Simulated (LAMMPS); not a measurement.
System: hot disordered C (made from a diamond crystal), 64 atoms, cooled from 5500 K to 300 K at 5e+13 K/s, at a fixed density of 1.8 g/cm³.

All values are model results, not measurements: classical MD, pair style airebo 3.0 1 1, file CH.airebo; code LAMMPS.

Question: Give the state found, the most common C-C-C angle, the total energy per atom (potential plus kinetic, without the pressure-volume term) as this potential yields it.

Answer: state found: glass; most common C-C-C angle: at the 3° bin centred on 118.5°, after smoothing over three bins (mean of all 120°); total energy per atom: -6.994 eV/atom (one sample).

Caution: the crystal lost its order only once it was widened to this density. Caution: at ambient pressure real C sublimes or decomposes before or as it melts, so this liquid is the model's.
